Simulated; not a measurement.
**AlPO4, response to strain**

Start from AlPO4 (space group I-4, No. 82).

```
CELL_PARAMETERS angstrom
     -2.51721     2.51721     3.70379
      2.51721    -2.51721     3.70379
      2.51721     2.51721    -3.70379
ATOMIC_POSITIONS crystal
  Al 0.00000 0.00000 0.00000
  P  0.75000 0.25000 0.50000
  O  0.96601 0.59849 0.82891
  O  0.40151 0.23042 0.36753
  O  0.76958 0.13710 0.17109
  O  0.86290 0.03399 0.63247
```

Cartesian axes are those of the cell as printed.

Strains are applied to the cell and any free atomic positions relax; under biaxial strain the out-of-plane vector relaxes too.

Method: PBEsol, PAW, cutoff 420 eV, without spin-orbit coupling.

Notes on the quantities. pressure: mean of the normal stresses, compression positive.

| change | out-of-plane strain | band gap | width of the top valence band | pressure |
|---|---|---|---|---|
| base | – | 5.76 eV | 0.32 eV | 0.01 GPa |
| biaxial strain −2.34 %, plane normal [001], relaxed out of plane | +1.08 % | (withheld) | 0.27 eV | 0.51 GPa |
| biaxial strain +0.26 %, plane normal [001], relaxed out of plane | -0.10 % | 5.75 eV | 0.32 eV | -0.05 GPa |
| biaxial strain +4.61 %, plane normal [001], relaxed out of plane | -1.87 % | 5.58 eV | (withheld) | (withheld) |

Fill in the withheld entries from the trend.


- biaxial strain −2.34 %, plane normal [001], relaxed out of plane, band gap: 5.84 eV
- biaxial strain +4.61 %, plane normal [001], relaxed out of plane, width of the top valence band: 0.48 eV
- biaxial strain +4.61 %, plane normal [001], relaxed out of plane, pressure: -1.00 GPa

Stability against distortions was not tested.
